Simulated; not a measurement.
**Ga(P,As) alloys, zinc blende start, 54-atom cells**

Cells and atoms relaxed. Order is of the mixed sites (0 random, negative unlike neighbours favoured); cells of high symmetry are ordered arrangements. Sheared cells and those that changed their type are left out. Enthalpies are against end members in the zinc blende type.

The numbers are results of PBE (plane waves to 420 eV, PAW), not measurements. Spin–orbit coupling is left out; PBE gaps are too small against experiment.

```csv
site fractions,space group,order in the first shell,volume (Å³/atom),mixing enthalpy (meV a site of the first mixed sublattice),PBE gap (eV)
"P 0.037, As 0.963",R3m,-0.04,(withheld),2,(withheld)
"P 0.444, As 0.556",P1,0.00,22.36,17,0.72
"P 0.519, As 0.481",P1,+0.06,22.19,18,0.80
```

Q: Complete the blanks.

A: 
- P 0.037, As 0.963, PBE gap (eV): 0.19
- P 0.037, As 0.963, volume (Å³/atom): 23.60
